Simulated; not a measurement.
For Te (within 0.1 Å of Pm-3m, No. 221, 4 atoms in the cell; start mp-1178952; another form than the element's usual one), LDA (PAW) gives:

```
Item                    Value
---------------  ------------
bulk modulus B0      58.9 GPa
cohesive energy  3.26 eV/atom
```

### Question
What does PBEsol (PAW) give for the same quantities?

### Answer

- bulk modulus: 56.0 GPa (drops by 4.9 %)
- cohesive energy: 2.80 eV/atom (decreases by 0.46 eV/atom)

Changes are worked out from the printed values.

Unless a cell is named, each level is at its own relaxed cell (LDA 30.71, PBEsol 31.25 Å³/atom).

Levels without +SOC leave out spin–orbit coupling, which shifts energies and cells of such heavy elements.

Caveats: the bulk modulus is −V dP/dV from two relaxed cells at ±2 % in volume (LDA, PBEsol); the relaxation could not lower the start's symmetry, so the cell can be a saddle point above a distorted one (LDA, PBEsol). The program's density-functional and Hartree–Fock values are scalar-relativistic unless marked +SOC, with PAW data made under PBE.

A start named mp-… is a Materials Project structure, which need not be a measured phase.
